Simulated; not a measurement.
Effect of uniaxial strain ε_zz = −2.50 % on NaI

The reference is NaI in the rock salt structure (space group Fm-3m, No. 225; a = 6.528 Å). Axes: x, y, z lie along the cube axes.

It is then changed as follows: the cell is compressed by 2.50 % along z with no lateral relaxation, atoms relaxed at fixed cell.

All numbers come from PBE (plane waves to 420 eV, PAW, without spin-orbit coupling). k-mesh 9×9×9 (Γ-centred); smearing 0.05 eV (Fermi–Dirac).

```tsv
quantity	base	changed	shift
volume per atom	34.78 Å³	33.91 Å³	-0.87 Å³
shortest interatomic distance	326.4 pm	318.2 pm	-8.2 pm
energy relative to the base (free energy F)	0 meV/atom	+2.3 meV/atom	+2.3 meV/atom
pressure (mean of the normal stresses, compression positive)	0.01 GPa	0.44 GPa	+0.43 GPa
band gap	3.58 eV	3.63 eV	+0.057 eV
gap character	direct at Γ	direct at Γ	–
electron mass	0.27 mₑ (at Γ)	0.27 mₑ (at Γ)	–
valence-band top at Γ (three highest levels, from the VBM)	0.00, 0.00, 0.00 eV	0.00, 0.00, -0.03 eV	–
stress (xx, yy, zz, yz, xz, xy; compression positive)	–	(0.22, 0.22, 0.89, 0.00, 0.00, 0.00) GPa	–
```

Cost of the whole job for the changed cell (relaxation, final SCF and bands): about 19 core-seconds (a rough figure).

Spin-orbit coupling, missing from the scalar runs, can matter with I. Effective masses come from finite differences of ±0.01 Å⁻¹. No phonon test of stability was made. k-point labels follow each cell's own Brillouin zone.

The program is a code for electronic structure.
